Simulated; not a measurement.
Here is the system:

```xyz
2
Lattice="3.2411 0.0000 0.0000 0.0000 3.2411 0.0000 1.6206 -1.6206 2.3813" Properties=species:S:1:pos:R:3 pbc="T T T"
Na     0.0000     0.0000     0.0000
F      1.6206     1.6206     0.0000
```

No spin polarisation.

All numbers come from PBE/PAW, no spin-orbit coupling. k-mesh 12×12×12 (Γ-centred); smearing 0.05 eV (Fermi–Dirac).

Problem. What electron mass does the calculation give?

Solution. 0.56 mₑ (at Γ).

Problem. Predict the space group.

Solution. I4/mmm (No. 139).

Problem. What is the computed pressure (mean of the normal stresses, compression positive)?

Solution. 2.01 GPa.

Problem. What band gap does the calculation give?

Solution. 6.28 eV.

The cells carry an imposed strain or load. Masses are band curvatures over ±0.01 Å⁻¹ around the edge. No phonon test of stability was made. The cell was made from NaF in the rock salt structure (space group Fm-3m, No. 225) by this change: biaxial strain −2.50 %, plane normal [001], relaxed out of plane.
